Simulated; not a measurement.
Starting geometry of a relaxation of a model of amorphous Zr20O43La2, as a machine-learned potential (CHGNet) left it. It is a model cell: composition and starting density were chosen by hand, and all elements were melted together.

```xyz
65
Lattice="9.4866 0.0000 0.0000 0.0000 9.4866 0.0000 0.0000 0.0000 9.4866" Properties=species:S:1:pos:R:3 pbc="T T T"
Zr     7.5538     4.0142     4.4820
Zr     7.8766     1.2725     0.0608
Zr     6.0834     6.9165     5.5220
Zr     8.9398     0.3698     5.9635
Zr     5.2113     9.3073     7.5356
Zr     4.7264     1.1368     1.2814
Zr     1.3909     5.0018     4.4710
Zr     2.9083     2.1109     6.3218
Zr     8.7126     7.8084     8.7844
Zr     2.0804     6.4685     1.2417
Zr     8.1061     7.7244     2.8694
Zr     4.5505     4.4088     3.1737
Zr     2.9745     3.6764     9.3796
Zr     2.1180     7.5686     6.5654
Zr     5.3363     6.7785     0.1756
Zr     6.1257     3.6612     7.8179
Zr     3.7479     7.9541     3.5551
Zr     1.6856     0.0970     9.3793
Zr     6.0383     0.8770     4.3415
Zr     0.2952     4.3748     7.6533
O      7.1549     9.0401     8.4638
O      9.0580     2.3422     1.2694
O      1.9637     7.1071     4.4945
O      8.6076     5.8439     8.4143
O      2.3007     8.4739     1.8447
O      6.7956     9.0579     5.9408
O      7.7714     1.9389     5.0655
O      1.6837     2.8157     7.8517
O      1.1799     4.6798     0.1885
O      2.7908     3.4962     4.7799
O      5.8219     1.6969     8.8226
O      8.9694     9.2572     3.8837
O      4.6174     8.8778     0.1085
O      4.8084     1.2891     6.0537
O      1.4521     7.5601     8.8534
O      3.5277     5.6664     9.3440
O      4.0372     8.1861     5.7299
O      9.1811     9.1207     0.9476
O      4.0886     3.4274     7.6302
O      8.1164     3.0690     8.3028
O      7.2430     7.1621     0.9732
O      4.1587     0.5466     3.2239
O      4.2658     6.6839     2.0071
O      4.4154     3.2373     1.3852
O      1.2492     1.1871     5.3993
O      2.4942     1.6757     0.9178
O      7.8192     6.4287     4.4470
O      5.5935     2.9265     4.1064
O      6.0056     8.2218     3.6684
O      4.5912     6.0126     4.4908
O      0.1324     6.5009     2.1490
O      6.6057     1.0296     1.9656
O      0.0007     0.5689     8.1503
O      5.4910     7.1802     7.5959
O      2.8656     0.1280     7.6327
O      2.4783     4.9241     2.6518
O      6.1731     4.9004     9.3055
O      1.8396     5.5818     6.6441
O      9.4188     3.8618     3.3684
O      6.5964     4.7750     2.7592
O      9.2536     4.3318     5.7427
O      6.4963     4.8156     6.1551
O      0.0834     7.9980     6.5973
La     0.8632     1.5886     2.9428
La     8.3469     4.6478     1.1780
```

Method: PBE, scalar-relativistic without spin-orbit coupling (plane waves to 420 eV, PAW). Sampling: the zone centre alone; Fermi-Dirac width 0.02 eV; no spin polarisation. The cell is held.

Cut-offs for bonds: Zr-Zr 3.41 Å, Zr-O 2.88 Å, Zr-La 3.69 Å, O-O 1.58 Å, O-La 3.00 Å, La-La 3.96 Å. Two cations that share two anions don't count as bonded, nor two that share one unless they lie closer than Zr-Zr 3.32 Å, Zr-La 3.58 Å, La-La 3.85 Å.

Task: What does the relaxation do?

Result: The energy falls by 6 meV/atom in 22 steps, and the largest force component goes from 0.52 to 0.015 eV/Å. The calculation finished and met its thresholds. Stress components of up to 3.4 GPa stay. Mean coordination at one set of cut-offs (metal atoms count anions alone where O, N, F or Cl are present): Zr 6.45 to 6.55, O 3.33 to 3.40, La 7.00 to 7.50.

Task: How do the atoms move (Å, apart from the cell's own change and a common shift)?

Result: 
```csv
atom,dx,dy,dz
La64,-0.38,0.08,0.39
O30,-0.46,-0.25,0.06
O45,-0.01,-0.43,0.17
O21,0.26,0.12,-0.28
Zr4,-0.17,-0.13,0.32
O46,0.24,-0.05,-0.26
O32,-0.30,-0.02,0.06
O53,0.17,0.10,0.08
Zr14,-0.04,0.14,-0.14
Zr12,0.12,0.06,-0.13
O39,0.03,-0.16,0.08
Zr8,-0.10,-0.15,0.03
O59,-0.09,0.15,0.01
O27,0.12,0.06,-0.10
Zr18,0.04,-0.09,0.12
Zr20,0.07,0.12,-0.04
O51,-0.04,0.03,-0.13
O33,0.13,0.00,-0.02
O28,-0.01,0.10,-0.09
O41,-0.06,0.10,-0.06
O63,-0.09,-0.06,0.06
O58,-0.03,0.11,-0.05
Zr2,0.12,0.01,0.01
O26,-0.08,0.07,-0.07
O31,0.11,-0.05,0.03
Zr9,0.02,-0.05,0.11
Zr19,0.08,0.03,-0.08
O54,0.08,0.08,-0.01
O60,0.06,0.10,-0.01
O55,0.06,-0.09,0.02
Zr11,-0.10,-0.03,0.02
O42,0.07,-0.02,-0.07
Zr6,0.08,0.03,-0.04
O52,0.06,0.02,0.07
O25,0.06,-0.05,-0.04
Zr1,-0.03,0.08,0.04
O56,0.03,0.03,0.08
O23,0.00,0.07,-0.05
O61,-0.04,0.06,0.03
Zr17,0.06,0.02,-0.05
Zr3,-0.07,-0.01,0.01
O47,-0.04,0.02,0.05
O48,0.00,0.07,-0.02
O44,0.06,0.02,-0.03
O22,0.05,0.00,0.05
Zr5,0.01,0.05,-0.04
Zr13,0.00,-0.05,-0.03
O37,0.03,0.00,-0.05
Zr10,0.00,-0.06,0.00
Zr15,-0.04,0.01,-0.04
O34,-0.03,0.02,-0.04
La65,0.01,-0.03,-0.04
O62,-0.03,0.00,0.03
O35,-0.03,-0.03,0.02
O50,0.00,-0.04,-0.01
O43,0.04,-0.02,-0.01
O49,-0.03,-0.03,-0.02
O24,0.00,-0.01,0.04
O29,0.03,-0.03,-0.01
Zr7,-0.02,0.02,0.03
O57,-0.02,0.01,-0.03
Zr16,0.02,-0.02,0.02
O38,0.01,0.00,0.03
O40,0.01,-0.01,0.02
O36,0.00,-0.01,0.00
```
